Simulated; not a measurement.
**A computed series for hypothetical P6_3/mmc PbI2: stacking variants**

The reference is PbI$_{2}$ in the 2H-MoS2 type structure (space group P6_3/mmc, No. 194; a = 4.398 Å, c = 14.845 Å; a hypothetical phase, not in the database extracts checked).

Each stacking is fully relaxed; a/√3 is a third of the long diagonal of a hexagonal layer's cell, and shifts in brackets are in units of the in-plane vectors.

All numbers come from DFT with PBE-D3(BJ), PAW potentials and a 420 eV plane-wave cutoff, spin-orbit coupling left out, earlier PAW set.

Notes on the quantities. gap character: in this cell's own zone, which can be folded; energy relative to the base: σ→0.

| change | gap character | density | energy relative to the base | band gap |
|---|---|---|---|---|
| base | indirect, K–Γ (close to Γ) → K | 6.16 g/cm³ | 0 meV/atom | 1.99 eV |
| two layers a cell, second turned by 180° and shifted by a/√3 one way, start P6_3/mmc | indirect, Γ → M–K (60 % along) | 6.20 g/cm³ | -1 meV/atom | 2.18 eV |
| one layer a cell, next layer shifted by a/√3 one way, start R3m | indirect, T → H₀ | 6.20 g/cm³ | -2 meV/atom | 2.25 eV |
| two layers a cell, second shifted by a/√3 one way, start P-6m2 | indirect, Γ → H | 6.20 g/cm³ | -2 meV/atom | 2.23 eV |
| two layers a cell, second turned by 180° and shifted by a/√3 the other way, start P6_3/mmc | indirect, K–Γ (75 % along) → H | 5.64 g/cm³ | +25 meV/atom | 2.20 eV |
| one layer a cell, next layer not shifted, start P-6m2 | indirect, H–A (75 % along) → K | 5.63 g/cm³ | +25 meV/atom | 2.07 eV |

Spin-orbit coupling, missing from the scalar runs, can matter with I and Pb. No phonon test of stability was made. Labels are those of the standard path for the cell's own space group.
